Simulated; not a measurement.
# Ti2CS: pressure series

Take Ti$_{2}$CS (space group P6_3/mmc, No. 194) as the base.

Space group P6₃/mmc (No. 194); a = b = 3.166 Å, c = 11.144 Å, α = β = 90.00°, γ = 120.00°

```tsv
atom	site	symmetry	x	y	z
Ti	4f	3m.	0.3333	0.6667	0.0997
C	2a	-3m.	0.0000	0.0000	0.0000
S	2d	-6m2	0.6667	0.3333	0.2500
```

Cell and atoms are relaxed at each pressure.

Method: PBEsol (plane waves to 420 eV, PAW, spin-orbit coupling left out).

| pressure (GPa) | volume per atom (Å³/atom) |
|---|---|
| -2 | 12.215 |
| -1 | 12.151 |
| 0 | 12.089 |
| 0.7 | 12.046 |
| 1.5 | 11.998 |
| 3 | 11.910 |
| 5 | ? |
| 7.5 | 11.667 |
| 10 | 11.542 |

Q: Fit the third-order Birch–Murnaghan form P(V) = (3B₀/2)[(V₀/V)^(7/3) − (V₀/V)^(5/3)]·[1 + (3/4)(B₀′ − 4)((V₀/V)^(2/3) − 1)] (squares taken in P) to the rows shown and predict the withheld row.

A: Least squares on the printed values gives V₀ = 12.089 Å³/atom, B₀ = 196 GPa, B₀′ = 4.2; this predicts 11.799 Å³/atom, and the run gives 11.799 Å³/atom, in agreement.

Load acts through the strain it causes; cell and atoms are relaxed under it. Whether these cells are dynamically stable was not tested. Competing high-pressure phases were not computed. The final runs are not spin-polarised.

The program is a code for electronic structure.
